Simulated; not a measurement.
Start from SrNbO₃ in the cubic perovskite structure (space group Pm-3m, No. 221; a = 4.0178 Å; a cell from a computed database, its experimental status unchecked).

The other end (x = 1) is SrMoO$_{3}$ in the cubic perovskite structure (space group Pm-3m, No. 221; a relaxed model cell): 12.33 Å³/atom, gap zero.

Computed with PBEsol, no spin-orbit coupling.

Before the change:

Shortest interatomic distance: 2.009 Å

Now apply this change: Mo replaces 50.0 % of the Nb, ordered in a cell of 10 atoms (starting symmetry P4/mmm) and fully relaxed.

Tabulated Pauling electronegativity and covalent radius: Nb 1.60, 1.64 Å; Mo 2.16, 1.54 Å.

Starting cell:

```yaml
crystal:
  lattice:
    - [-3.98434, 0.00000, 0.00000]
    - [0.00000, -3.98434, 0.00000]
    - [0.00000, 0.00000, 7.96868]
  atoms:
    - { symbol: Sr, position: [0.50000, 0.50000, 0.25000] }
    - { symbol: Sr, position: [0.50000, 0.50000, 0.75000] }
    - { symbol: Nb, position: [0.00000, 0.00000, 0.00000] }
    - { symbol: Mo, position: [0.00000, 0.00000, 0.50000] }
    - { symbol: O, position: [0.00000, 0.50000, 0.00000] }
    - { symbol: O, position: [0.00000, 0.50000, 0.50000] }
    - { symbol: O, position: [0.50000, 0.00000, 0.00000] }
    - { symbol: O, position: [0.50000, 0.00000, 0.50000] }
    - { symbol: O, position: [0.00000, 0.00000, 0.25000] }
    - { symbol: O, position: [0.00000, 0.00000, 0.75000] }
```

Predict the new mixing energy.

The mixing energy comes out as -0.01 eV/atom (to 0.01 eV).

Estimate the effect on the shortest interatomic distance.

The shortest interatomic distance falls by 0.033 Å (2.009 Å → 1.976 Å).

These are small ordered cells, not random alloys; other orderings at the same x differ. No phonon test of stability was made. No Hubbard U is applied, and correlation can decide whether such a compound is a metal. The final runs are not spin-polarised. An odd electron count without spin: Sr2NbMoO6 and SrNbO3. Many cubic perovskites are stable only at high temperature; tilts and polar distortions were not tested.
